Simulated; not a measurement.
Start from a 16-atom supercell of CdTe in the zinc blende structure (space group F-43m, No. 216) at its relaxed geometry.

```yaml
crystal:
  lattice:
    - [0.00000, 6.55807, 6.55807]
    - [6.55807, 0.00000, 6.55807]
    - [6.55807, 6.55807, 0.00000]
  atoms:
    - { symbol: Te, position: [0.37500, 0.37500, 0.37500] }
    - { symbol: Te, position: [0.37500, 0.37500, 0.87500] }
    - { symbol: Te, position: [0.37500, 0.87500, 0.37500] }
    - { symbol: Te, position: [0.37500, 0.87500, 0.87500] }
    - { symbol: Te, position: [0.87500, 0.37500, 0.37500] }
    - { symbol: Te, position: [0.87500, 0.37500, 0.87500] }
    - { symbol: Te, position: [0.87500, 0.87500, 0.37500] }
    - { symbol: Te, position: [0.87500, 0.87500, 0.87500] }
    - { symbol: Cd, position: [0.00000, 0.00000, 0.00000] }
    - { symbol: Cd, position: [0.00000, 0.00000, 0.50000] }
    - { symbol: Cd, position: [0.00000, 0.50000, 0.00000] }
    - { symbol: Cd, position: [0.00000, 0.50000, 0.50000] }
    - { symbol: Cd, position: [0.50000, 0.00000, 0.00000] }
    - { symbol: Cd, position: [0.50000, 0.00000, 0.50000] }
    - { symbol: Cd, position: [0.50000, 0.50000, 0.00000] }
    - { symbol: Cd, position: [0.50000, 0.50000, 0.50000] }
```

All numbers come from an electronic-structure code, r2SCAN, PAW, cutoff 500 eV, scalar-relativistic without spin-orbit coupling, earlier PAW set.

Base values:

- Pressure: 0.0 GPa

Modification: one Cd atom is replaced by Te, atoms relaxed at fixed cell, starting from a slightly rattled geometry.

Tabulated Pauling electronegativity and covalent radius: Cd 1.69, 1.44 Å; Te 2.10, 1.38 Å.

Task: What does the calculation give for the pressure, largest displacement of a host atom from its site in the perfect cell and shift of the substituted atom off its lattice site after the change?

Result: The pressure goes from zero to 0.8 GPa; the largest displacement of a host atom from its site in the perfect cell amounts to 0.40 Å; the shift of the substituted atom off its lattice site amounts to 1.09 Å.

The cell is small, so the values are those of an ordered compound at a high defect concentration; dilute-limit values will differ. Seeded moments were not kept for Te on a Cd site (antisite). The defect cell is spin-polarised and ends with 0.0 μB.
